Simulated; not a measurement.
A structure of WTe2 on HfS2 (HfS2 octahedral (1T); WTe2 trigonal-prismatic (1H), a metastable form; the planes next to the gap being S below and Te above; layers strained to one cell) off equilibrium:

```
CELL_PARAMETERS angstrom
      3.61773     0.00000     0.00000
     -1.80887     3.13305     0.00000
      0.00000     0.00000    27.62000
ATOMIC_POSITIONS crystal
  S  0.66667 0.33333 0.32585
  Hf 0.00000 0.00000 0.37835
  S  0.33333 0.66667 0.43085
  Te 0.33333 0.66667 0.54308
  W  0.00000 0.00000 0.60862
  Te 0.33333 0.66667 0.67415
```

These are PBE (plane waves to 420 eV, PAW) values and carry that method's errors. Scalar-relativistic, without spin–orbit coupling. Its k-point mesh 9×9×1, Fermi–Dirac width 0.01 eV. A dipole correction is on.

**Question.** What forces act on the atoms (eV/Å, in the order given)?

**Answer.** 
```tsv
atom	Fx	Fy	Fz
S1	0.000	0.000	-0.152
Hf2	0.000	0.000	-0.131
S3	0.000	0.000	-0.511
Te4	0.000	0.000	0.947
W5	0.000	0.000	0.091
Te6	0.000	0.000	-0.244
```
